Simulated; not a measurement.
Consider this model of amorphous Si51N68H2 on wurtzite GaN (0001). Atoms 1 to 96 are the crystal's; the lateral cell is the crystal's, and c was relaxed.

```xyz
217
Lattice="9.6554 0.0000 0.0000 0.0000 11.1491 0.0000 0.0000 0.0000 23.7567" Properties=species:S:1:pos:R:3 pbc="T T T"
Ga     9.4551     1.8170     0.9970
Ga     1.4896     4.5156     0.8959
Ga     0.0391     7.3105     0.8563
Ga     1.5667    10.1643     1.2071
Ga     3.0645     1.8321     1.0682
Ga     4.7190     4.6079     0.8869
Ga     3.3383     7.4050     0.8297
Ga     4.8503    10.1094     1.1063
Ga     6.4060     1.7153     1.0275
Ga     8.0146     4.5696     0.8267
Ga     6.4306     7.3242     0.8323
Ga     8.0158    10.1951     0.9681
Ga     1.5231     0.9114     3.6506
Ga     9.5839     3.6975     3.4979
Ga     1.6040     6.4196     3.5559
Ga     9.5977     9.1790     3.5952
Ga     4.7922     0.8900     3.6478
Ga     3.1563     3.6771     3.6173
Ga     4.8287     6.4062     3.4723
Ga     3.2222     9.1958     3.3569
Ga     8.0008     0.8641     3.5455
Ga     6.3903     3.6735     3.5710
Ga     8.0100     6.4573     3.5388
Ga     6.4309     9.1994     3.6407
Ga     9.6363     1.9030     6.1392
Ga     1.5733     4.6683     6.2328
Ga     9.6161     7.3759     6.1982
Ga     1.6110    10.1748     6.0681
Ga     3.1922     1.8648     6.2423
Ga     4.8078     4.5873     6.1957
Ga     3.2519     7.3974     6.1086
Ga     4.7615    10.1737     6.2316
Ga     6.4202     1.8273     6.1797
Ga     8.0024     4.6340     6.2114
Ga     6.3928     7.3697     6.2374
Ga     7.9932    10.2057     6.0804
Ga     1.5829     0.8923     8.6976
Ga     9.6505     3.8170     8.8405
Ga     1.6808     6.7344     8.8390
Ga     9.5629     9.3698     8.5087
Ga     4.8527     0.9324     8.8267
Ga     3.1408     3.7675     8.8823
Ga     4.8247     6.3107     8.9024
Ga     3.0930     9.2228     8.8378
Ga     8.1250     0.9637     8.6710
Ga     6.4390     3.5958     8.8827
Ga     7.9705     6.5151     8.8920
Ga     6.4538     9.3096     8.7819
N      1.4605     0.8415     0.5025
N      9.5578     3.6137     0.4751
N      1.7037     6.3179     0.2947
N      0.0043     9.3017     0.3363
N      4.6866     0.8337     0.4934
N      3.1408     3.6070     0.0224
N      4.8883     6.3844     0.4905
N      3.2016     9.2710     1.1820
N      7.9295     0.8311     0.4466
N      6.3073     3.5194     0.1244
N      8.0276     6.4046     0.0657
N      6.4143     9.2684     0.0793
N      9.5942     1.8179     3.0103
N      1.5809     4.5650     2.9076
N      9.6409     7.3412     2.8597
N      1.4954    10.2004     3.1445
N      3.1550     1.8117     2.9947
N      4.7649     4.4993     2.8864
N      3.2013     7.2745     3.0193
N      4.9290    10.2166     3.0557
N      6.3730     1.8241     2.9771
N      7.9414     4.6267     2.8574
N      6.4503     7.4070     2.8671
N      8.0131    10.1174     2.9601
N      1.5903     0.9324     5.6118
N      9.6197     3.7609     5.5420
N      1.5717     6.4916     5.5835
N      9.6101     9.2162     5.5795
N      4.7845     0.9042     5.6272
N      3.1602     3.7062     5.5934
N      4.8505     6.4213     5.5180
N      3.2172     9.2538     5.5131
N      8.0282     0.9209     5.5257
N      6.4237     3.6810     5.5541
N      8.0134     6.4789     5.5648
N      6.3783     9.2250     5.6180
N      0.0573     1.9955     8.1255
N      1.5929     4.7983     8.3020
N      9.5940     7.4491     8.3198
N      1.5637    10.2003     8.0695
N      3.2044     1.8816     8.2308
N      4.8175     4.4825     8.1456
N      3.3266     7.3878     8.1197
N      4.7530    10.1923     8.3318
N      6.4614     1.7946     8.1451
N      7.9985     4.6713     8.2532
N      6.3826     7.3926     8.2772
N      7.9803    10.2573     7.9963
Si     2.3917     4.6027    17.9690
Si     3.9096     2.5242    16.3786
Si     4.6927     0.2648    17.9823
Si     2.9865     9.1582    18.2555
Si     1.4389     6.8252    16.4762
Si     8.0504     6.5693    15.8156
Si     1.6247     6.4691    13.3734
Si     4.3903    10.3137    15.7710
Si     0.8718     0.5943    18.4570
Si     0.7662     5.0431    20.4002
Si     6.0049     3.2769    22.2258
Si     4.8402     3.4986    14.3268
Si     1.7094     4.0386    15.0104
Si     1.9128     6.8429    22.3526
Si     8.7744    11.1250    20.9195
Si     4.8245     4.5047    19.6969
Si     7.7866     1.8829    18.7561
Si     0.4376     0.7453    11.4349
Si     3.2856     9.1762    21.5038
Si     4.6411     5.9624    12.1955
Si     8.4619     7.2461    12.8626
Si     1.5443     0.5585    22.5443
Si     8.5944     8.6612    16.7977
Si     1.1232     9.0283    11.9738
Si     0.2887     2.4391    20.7414
Si     6.4217     9.3199    22.0483
Si     6.2987     8.9024    14.6640
Si     6.0836     1.9548    11.7622
Si     7.1152     4.9804    14.1833
Si     7.4770     4.3806    20.1519
Si     8.3285     6.7162    22.0650
Si     3.3314     8.0578    11.7281
Si     8.6682     8.1692    19.9514
Si     7.9904    10.5726    11.4350
Si     6.6492     0.8283    14.0356
Si     4.4299     0.7499    22.5794
Si     5.5420     0.5185    20.4239
Si     2.9063     8.7482    14.4907
Si     7.8386     4.5029    11.5248
Si     3.0624     2.2351    19.4127
Si     2.7558     3.2261    22.0362
Si     1.2004    10.5384    16.3609
Si     3.1433     1.8201    10.9313
Si     2.8269     6.9199    19.4013
Si     9.0860     1.9676    16.0718
Si     9.0115     2.6616    13.7310
Si     6.5973     8.0564    11.5797
Si     7.4626    10.4369    18.9358
Si     6.6935     3.8387    16.9882
Si     1.2138     3.7203    11.9645
Si     0.4491     9.1368    22.3767
N      5.5555     2.1800    13.4411
N      4.5809     8.6816    14.8435
N      8.1460     1.4778    14.6592
N      3.2998     8.5695    19.8814
N      3.0320     6.5011    12.4257
N      3.1892     3.1203    14.8713
N      2.6150    10.1545    15.4427
N      4.9849     7.6874    11.6091
N      6.3401     4.1795    18.7174
N      7.2250     8.4870    13.1282
N      4.7542     1.4494    10.7342
N      7.6222     6.4130    11.4057
N      7.0257    10.6457    20.8159
N      7.9399     3.8771    13.1345
N      1.1328     3.6789    21.5523
N      6.3798     0.6669    18.6903
N      5.4032     5.0478    13.5600
N      6.0308    10.6514    14.9518
N      2.2985     7.5926    17.8127
N      7.2538     5.0477    15.9424
N      3.2352     3.0537    17.8779
N      4.8511     5.3903    10.6113
N      4.0801     0.8322    19.4845
N      6.8289     3.3031    10.7952
N      1.9116    10.0896    22.1501
N      7.9387     8.9263    18.4829
N      9.6515    10.3035    12.1446
N      8.8305     0.4367    19.1432
N      2.6156     3.4169    10.9869
N      0.0346     1.0818    21.8084
N      2.9251     1.4569    22.0848
N      6.9822     0.5198    12.3263
N      8.2980     6.2261    14.1500
N      9.4518     9.7752    15.9810
N      1.3677     4.7444    13.4078
N      4.7434    10.3088    21.7120
N      5.3941     3.3305    16.0034
N      1.9536     0.6732    10.6386
N      4.2375     0.8801    16.5048
N      0.6497     1.0376    16.8194
N      9.5773     4.4558    10.8674
N      1.7599    10.3628    18.0923
N      1.9649     5.1443    16.3558
N      8.7618     0.5402    10.3542
N      3.2433     7.8386    22.4996
N      7.9522     2.5964    17.2516
N      1.9790     6.1803    20.7781
N      1.9016     7.3541    14.8567
N      3.6923     3.4258    20.5436
N      0.9539     4.5972    18.8237
N      6.0118     4.5589    21.1259
N      0.2534     3.1461    15.1359
N      1.4048     1.7612    19.5741
N      7.2421     7.9351    21.3784
N      2.1506     8.4130    10.4435
N      2.6315     9.1927    12.8152
N      4.5066     9.7645    17.5621
N      0.4423     7.4896    12.4720
N      0.2593     7.4506    22.2426
N      7.1936     9.2785    10.5667
N      0.4359     2.2087    12.4292
N      7.1938     8.0788    15.9143
N      8.6707     5.3939    20.8998
N      5.6640     1.6806    21.7433
N      3.7930     5.5875    18.8196
N      8.2768     2.8130    20.1454
N      9.3754     7.0425    16.7790
N      9.3402     9.5712    20.9133
H      0.1674     5.4536    10.7615
H      4.9159     4.3829    10.5321
```

These are PBE, scalar-relativistic without spin-orbit coupling (plane waves to 420 eV, PAW) values and carry that method's errors.

The film was packed at random, melted and quenched on the CHGNet potential while the crystal's atoms were held, annealed with the faces free, and all was then relaxed with DFT. N atoms were pushed apart under 1.9 Å during the dynamics, to hinder bonds among them. The hot cell started wider than the set density and was brought back towards it in steps. It is the lowest in DFT energy of 8 quenches. It is a model cell: composition and starting density were chosen by hand. No dispersion term was used.

Cut-offs for bonds: Ga-Ga 2.68 Å, Ga-N 2.48 Å, Ga-Si 2.56 Å, Ga-H 1.84 Å, N-N 1.70 Å, N-Si 2.16 Å, N-H 1.22 Å, Si-Si 2.60 Å, Si-H 1.70 Å, H-H 0.90 Å. Two cations that share two anions don't count as bonded, nor two that share one unless they lie closer than Ga-Ga 2.61 Å, Ga-Si 2.49 Å, Si-Si 2.38 Å.

### Question
Which bonds join crystal and film, and how many per nm² of interface (two interfaces a cell)?

### Answer
Ga-N: 12 (5.6 per nm²), N-Si: 8 (3.7 per nm²).

### Question
Give the coordination and bond lengths of the film's atoms.

### Answer

| Quantity | Value |
|---|---|
| Mean coordination of N | 3.07 (2 with 2, 59 with 3, 7 with 4) |
| Mean coordination of Si by anions | 3.98 (3 with 3, 46 with 4, 2 with 5) |
| Mean coordination of H | 1.00 (2 with 1) |
| Mean N-Si bond | 1.766 Å (spread 0.070 Å) |
| Mean N-H bond | 1.023 Å (spread 0.010 Å) |
| Bond angle at N | mean 115.2°, spread 17.6° |
| Bond angle at Si | mean 109.2°, spread 13.5° |
